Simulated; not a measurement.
System: AlBN₂ (model structure, started from the ScAlN2 type, P3m1, No. 156, 4 atoms in the cell). Method: dielectric-dependent PBEsol hybrid (PAW).

Settings: plane-wave cutoff 460 eV, 12×12×6 k mesh (along the axes of the cell as run), Fermi–Dirac smearing 0.01 eV, exact-exchange fraction 0.202 as found, scalar-relativistic PAW data made under PBE.

Cell (relaxed with PBEsol):

```cif
data_AlBN2
_chemical_formula_sum 'B1 N2 Al1'
_space_group_name_H-M_alt 'P3m1'
_space_group_IT_number 156
_space_group_name_Hall 'P 3 -2"'
_cell_length_a 2.84971
_cell_length_b 2.84971
_cell_length_c 4.66511
_cell_angle_alpha 90.000
_cell_angle_beta 90.000
_cell_angle_gamma 120.000
loop_
_atom_site_label
_atom_site_type_symbol
_atom_site_symmetry_multiplicity
_atom_site_Wyckoff_symbol
_atom_site_fract_x
_atom_site_fract_y
_atom_site_fract_z
_atom_site_occupancy
B1 B 1 b 0.33333 0.66667 0.01903 1
N1 N 1 b 0.33333 0.66667 0.34424 1
Al1 Al 1 c 0.66667 0.33333 0.50067 1
N2 N 1 c 0.66667 0.33333 0.90605 1
```

Task: Give the computed band gap and smallest direct gap on the k points sampled.

Result: 
- band gap = 5.70 eV (on the SCF k mesh) (indirect)
- smallest direct gap on the k points sampled = 6.78 eV

Note: the relaxation could raise the start's symmetry but not lower it, so the cell can be a saddle point; cell and atoms aren't relaxed at this level (pressure -4.5 GPa).

Static lattice: no zero-point or thermal effects.

A model structure was made by putting elements into a prototype or built by hand; it is no filed structure, need not be a known phase, and can be a saddle point held by its symmetry.
